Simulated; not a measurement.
**rock-salt NbC (0 0 1) on alpha cristobalite (1 1 0) (film strained to the substrate, started from cuts of the bulks and a machine-learned relaxation)**

A periodic stack without vacuum, rock-salt NbC (0 0 1) on alpha cristobalite (1 1 0) (film strained to the substrate, started from cuts of the bulks and a machine-learned relaxation): substrate slab Si14O28, film C30Nb30, surface cells [[0, 1], [-1, 0]] and [[-3, -1], [-1, -2]], film strained by +0.1 and +1.4 %, outermost planes OSi/OSi and CNb/CNb as cut, which need not be the usual terminations and can put a slab off its formula.

The start was prepared with a machine-learned potential, and the result is one local minimum, with the in-plane cell held and forces under 0.04 eV/Å; the film can end far from its bulk form.

The numbers are results of PBE (plane waves to 420 eV, PAW), not measurements. No spin–orbit coupling; the runs are not spin-polarised; PBE gaps are too small against experiment. Its k-point mesh 4×4×1, Fermi–Dirac width 0.05 eV.

| Item | Result |
|---|---|
| interface area | 51.0 Å² |
| period | 27.30 Å |
| gaps between the outermost planes at the two interfaces | 1.95 and 1.45 Å |
| Nb–Si contacts across the interfaces within 1.22 times the sum of covalent radii | 4, mean 3.09 Å |
| Nb–O contacts across the interfaces within 1.22 times the sum of covalent radii | 4, mean 2.17 Å |
| C–Si contacts across the interfaces within 1.22 times the sum of covalent radii | 1, mean 1.87 Å |

```yaml
crystal:
  lattice:
    - [7.18721, 0.00188, 0.14048]
    - [0.00067, 7.09784, -0.14882]
    - [-0.05858, -2.95063, 27.37326]
  atoms:
    - { symbol: Si, position: [0.18039, 0.79808, 0.12466] }
    - { symbol: Si, position: [0.64181, 0.26116, 0.12335] }
    - { symbol: Si, position: [0.82593, 0.59743, 0.07470] }
    - { symbol: Si, position: [0.50257, 0.90217, 0.04932] }
    - { symbol: O, position: [0.14113, 0.99324, 0.16239] }
    - { symbol: O, position: [0.97008, 0.73196, 0.10859] }
    - { symbol: O, position: [0.70392, 0.46116, 0.10582] }
    - { symbol: O, position: [0.66319, 0.73136, 0.05263] }
    - { symbol: O, position: [0.56319, 0.10891, 0.07879] }
    - { symbol: O, position: [0.30828, 0.83933, 0.07683] }
    - { symbol: O, position: [0.81979, 0.15870, 0.14387] }
    - { symbol: O, position: [0.95265, 0.46684, 0.03536] }
    - { symbol: Si, position: [0.69929, 0.81622, 0.24711] }
    - { symbol: Si, position: [0.14866, 0.34645, 0.26379] }
    - { symbol: Si, position: [0.40591, 0.53251, 0.19103] }
    - { symbol: Si, position: [0.94476, 0.08478, 0.18606] }
    - { symbol: O, position: [0.56120, 0.95536, 0.28237] }
    - { symbol: O, position: [0.58022, 0.66301, 0.21150] }
    - { symbol: O, position: [0.27867, 0.49441, 0.23815] }
    - { symbol: O, position: [0.28593, 0.64043, 0.15275] }
    - { symbol: O, position: [0.98731, 0.26777, 0.22600] }
    - { symbol: O, position: [0.82623, 0.93089, 0.21199] }
    - { symbol: O, position: [0.25936, 0.16212, 0.27842] }
    - { symbol: O, position: [0.47907, 0.32426, 0.16464] }
    - { symbol: Si, position: [0.19056, 0.93844, 0.39553] }
    - { symbol: Si, position: [0.64336, 0.40680, 0.37825] }
    - { symbol: Si, position: [0.92692, 0.64610, 0.32963] }
    - { symbol: Si, position: [0.42690, 0.11061, 0.31346] }
    - { symbol: O, position: [0.08109, 0.10582, 0.43009] }
    - { symbol: O, position: [0.04824, 0.81307, 0.35961] }
    - { symbol: O, position: [0.75898, 0.59167, 0.36558] }
    - { symbol: O, position: [0.84046, 0.71238, 0.28062] }
    - { symbol: O, position: [0.53820, 0.30832, 0.32967] }
    - { symbol: O, position: [0.34967, 0.02557, 0.36217] }
    - { symbol: O, position: [0.77642, 0.24645, 0.39614] }
    - { symbol: O, position: [0.05777, 0.46041, 0.31362] }
    - { symbol: Si, position: [0.43771, 0.67670, 0.45945] }
    - { symbol: Si, position: [0.88350, 0.21546, 0.44682] }
    - { symbol: O, position: [0.29557, 0.80785, 0.43241] }
    - { symbol: O, position: [0.92622, 0.42367, 0.47702] }
    - { symbol: O, position: [0.75189, 0.08446, 0.47761] }
    - { symbol: O, position: [0.48857, 0.49062, 0.42015] }
    - { symbol: C, position: [0.71258, 0.14486, 0.63365] }
    - { symbol: C, position: [0.31337, 0.34357, 0.63401] }
    - { symbol: C, position: [0.51132, 0.74493, 0.63551] }
    - { symbol: C, position: [0.11267, 0.94634, 0.63395] }
    - { symbol: C, position: [0.91423, 0.54545, 0.63336] }
    - { symbol: C, position: [0.61497, 0.40450, 0.55294] }
    - { symbol: C, position: [0.21715, 0.60305, 0.55182] }
    - { symbol: C, position: [0.41648, 0.00665, 0.55207] }
    - { symbol: C, position: [0.02377, 0.20211, 0.55456] }
    - { symbol: C, position: [0.82079, 0.80280, 0.55199] }
    - { symbol: C, position: [0.70197, 0.22655, 0.79817] }
    - { symbol: C, position: [0.30226, 0.42705, 0.79784] }
    - { symbol: C, position: [0.50221, 0.82762, 0.79966] }
    - { symbol: C, position: [0.10229, 0.02673, 0.79782] }
    - { symbol: C, position: [0.90198, 0.62742, 0.79801] }
    - { symbol: C, position: [0.60694, 0.48603, 0.71756] }
    - { symbol: C, position: [0.20693, 0.68654, 0.71767] }
    - { symbol: C, position: [0.40672, 0.08701, 0.71758] }
    - { symbol: C, position: [0.00796, 0.28666, 0.71705] }
    - { symbol: C, position: [0.80809, 0.88740, 0.71756] }
    - { symbol: C, position: [0.68589, 0.30965, 0.96218] }
    - { symbol: C, position: [0.29292, 0.50611, 0.96374] }
    - { symbol: C, position: [0.48756, 0.91778, 0.98210] }
    - { symbol: C, position: [0.08715, 0.10761, 0.96347] }
    - { symbol: C, position: [0.89501, 0.71406, 0.96094] }
    - { symbol: C, position: [0.59632, 0.56959, 0.88143] }
    - { symbol: C, position: [0.19672, 0.76949, 0.88175] }
    - { symbol: C, position: [0.39771, 0.16754, 0.88178] }
    - { symbol: C, position: [0.99691, 0.36801, 0.88102] }
    - { symbol: C, position: [0.79627, 0.96823, 0.88148] }
    - { symbol: Nb, position: [0.61905, 0.45146, 0.63504] }
    - { symbol: Nb, position: [0.21111, 0.64610, 0.63552] }
    - { symbol: Nb, position: [0.42506, 0.04386, 0.63585] }
    - { symbol: Nb, position: [0.00066, 0.24821, 0.63574] }
    - { symbol: Nb, position: [0.80829, 0.83984, 0.63532] }
    - { symbol: Nb, position: [0.71761, 0.10305, 0.55020] }
    - { symbol: Nb, position: [0.31861, 0.30461, 0.55864] }
    - { symbol: Nb, position: [0.51478, 0.70645, 0.55562] }
    - { symbol: Nb, position: [0.11747, 0.90844, 0.55866] }
    - { symbol: Nb, position: [0.92268, 0.50407, 0.54917] }
    - { symbol: Nb, position: [0.60275, 0.52608, 0.79991] }
    - { symbol: Nb, position: [0.20057, 0.72737, 0.79993] }
    - { symbol: Nb, position: [0.40098, 0.12895, 0.79985] }
    - { symbol: Nb, position: [0.00309, 0.32727, 0.79807] }
    - { symbol: Nb, position: [0.80351, 0.92874, 0.79969] }
    - { symbol: Nb, position: [0.70692, 0.18563, 0.71614] }
    - { symbol: Nb, position: [0.30838, 0.38707, 0.71548] }
    - { symbol: Nb, position: [0.50769, 0.78520, 0.71616] }
    - { symbol: Nb, position: [0.10827, 0.98485, 0.71521] }
    - { symbol: Nb, position: [0.90637, 0.58720, 0.71644] }
    - { symbol: Nb, position: [0.59512, 0.60301, 0.95840] }
    - { symbol: Nb, position: [0.18711, 0.80496, 0.95772] }
    - { symbol: Nb, position: [0.38833, 0.20862, 0.95810] }
    - { symbol: Nb, position: [0.99381, 0.40967, 0.96372] }
    - { symbol: Nb, position: [0.79389, 0.01022, 0.95732] }
    - { symbol: Nb, position: [0.69961, 0.27324, 0.87964] }
    - { symbol: Nb, position: [0.29412, 0.46446, 0.87969] }
    - { symbol: Nb, position: [0.49636, 0.86514, 0.87848] }
    - { symbol: Nb, position: [0.09410, 0.07381, 0.87952] }
    - { symbol: Nb, position: [0.90081, 0.66121, 0.87929] }
```
